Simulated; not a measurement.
**What H interstitial (started 1.69 Å from the nearest host atom) does to TiC**

Take a 16-atom supercell of TiC in the rock salt structure (space group Fm-3m, No. 225; a = 4.3330 Å) at its relaxed geometry as the base.

It is then changed as follows: one H atom is added in an open site, starting 1.69 Å from the nearest host atom, atoms relaxed at fixed cell, starting from a slightly rattled geometry.

Method: PBE, PAW, 420 eV (no spin-orbit coupling). k-mesh 7×7×7 (Γ-centred); smearing 0.05 eV (Fermi–Dirac).

The pressure goes from zero to 2.5 GPa and the largest displacement of a host atom from its site in the perfect cell, with the common shift of all host atoms taken out, comes out as 0.04 Å. The added atom ends inside a small cube of 4 Ti at 1.88–1.99 Å and 4 C, off centre towards one C: that C is its nearest neighbour at 1.78 Å, and the other three lie at about 1.93 Å.

Final structure:

```yaml
crystal:
  lattice:
    - [0.00000, 4.33303, 4.33303]
    - [4.33303, 0.00000, 4.33303]
    - [4.33303, 4.33303, 0.00000]
  atoms:
    - { symbol: C, position: [0.99628, 0.99804, 0.00249] }
    - { symbol: C, position: [0.99544, 0.99718, 0.50659] }
    - { symbol: C, position: [0.99552, 0.50207, 0.00158] }
    - { symbol: C, position: [0.99730, 0.49801, 0.50244] }
    - { symbol: C, position: [0.50032, 0.99717, 0.00160] }
    - { symbol: C, position: [0.49631, 0.99905, 0.50241] }
    - { symbol: C, position: [0.49631, 0.49804, 0.00352] }
    - { symbol: C, position: [0.49660, 0.49831, 0.50273] }
    - { symbol: Ti, position: [0.24730, 0.24909, 0.25364] }
    - { symbol: Ti, position: [0.24938, 0.25114, 0.74562] }
    - { symbol: Ti, position: [0.24935, 0.74122, 0.25556] }
    - { symbol: Ti, position: [0.24806, 0.74812, 0.75266] }
    - { symbol: Ti, position: [0.73940, 0.25102, 0.25560] }
    - { symbol: Ti, position: [0.74647, 0.24977, 0.75264] }
    - { symbol: Ti, position: [0.74647, 0.74820, 0.25415] }
    - { symbol: Ti, position: [0.74661, 0.74834, 0.75279] }
    - { symbol: H, position: [0.11497, 0.11683, 0.12046] }
```

In so small a cell the defect repeats every few ångströms: this is an ordered compound, not a dilute defect. The final runs are not spin-polarised. The defect cell is not spin-polarised.
